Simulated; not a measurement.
# Step by step: formation energy of BN (wurtzite, P6₃mc) from the elements

Consider the formation energy of BN (wurtzite, P6₃mc) from the elements. Reaction: B (R-3m) + 1/2 N2 (gas) → BN (wurtzite). The sign is products less reactants. The value is per atom of the solid.

BN (wurtzite, P6₃mc), 4 atoms in the cell. Conventional cell: a = b = 2.5546 Å, c = 4.2245 Å, α = β = 90.00°, γ = 120.00°.

Setting: static, neutral cells (PAW) whose structures rest at the PBE level. The program runs with its default PAW set. Other levels take these structures. The lattices are those relaxed with PBE, so at other levels the solids can be strained, which adds to the spread. A dispersion term (D3(BJ), or D4 for r2SCAN) was computed beside these levels and is taken off wherever the name lacks it.

Total energies of the cells in eV, at zero smearing width. They compare only within one column; the weights balance every element.

```tsv
cell	atoms	weight	PBE	PBE+D3(BJ)
BN (wurtzite)	4	+6	-1084.48291	-1085.31099
B (R-3m)	12	−1	-1870.97243	-1873.43449
N2 (gas)	2	−6	-768.02626	-768.03814
```

PBE: 6 × (-1084.48291) − (-1870.97243) − 6 × (-768.02626) = -27.767 eV; dividing by 24 atoms gives -1.16 eV/atom.

PBE+D3(BJ): 6 × (-1085.31099) − (-1873.43449) − 6 × (-768.03814) = -30.203 eV; dividing by 24 atoms gives -1.26 eV/atom.

What follows from the PBE value: A formula unit of BN has 2 atoms, so it forms with -1.1570 × 2 = -2.314 eV, or -223.3 kJ/mol at 96.485 kJ/mol per eV.
